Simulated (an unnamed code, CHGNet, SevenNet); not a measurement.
# CoGe (C2/m, No. 12, 8 atoms in the cell; start mp-21237): properties by level of theory

```tsv
level (code)	volume per atom (Å³/atom)	formation enthalpy (eV/atom)
CHGNet 0.3.0	13.44	…
CHGNet-r²SCAN	12.98	-0.145
SevenNet-l3i5	13.43	…
PBEsol (unnamed code)	12.82	-0.292
r²SCAN (unnamed code)	12.96	-0.061
```

**Question.** Fill in the missing entries.

**Answer.** 
- CHGNet 0.3.0, formation enthalpy (eV/atom): -0.353
- SevenNet-l3i5, formation enthalpy (eV/atom): -0.254

Caveats: the relaxation could not lower the start's symmetry, so the cell can be a saddle point above a distorted one (CHGNet 0.3.0, CHGNet-r²SCAN, SevenNet-l3i5, PBEsol, r²SCAN). The unnamed code's density-functional and Hartree–Fock values are scalar-relativistic unless marked +SOC, with PAW data made under PBE.

The crystal itself was run without spin with PBEsol, r²SCAN; a magnetic state was not tried in these runs.

A start named mp-… is a Materials Project structure, which need not be a measured phase.

The unnamed code is a program for electronic structure.
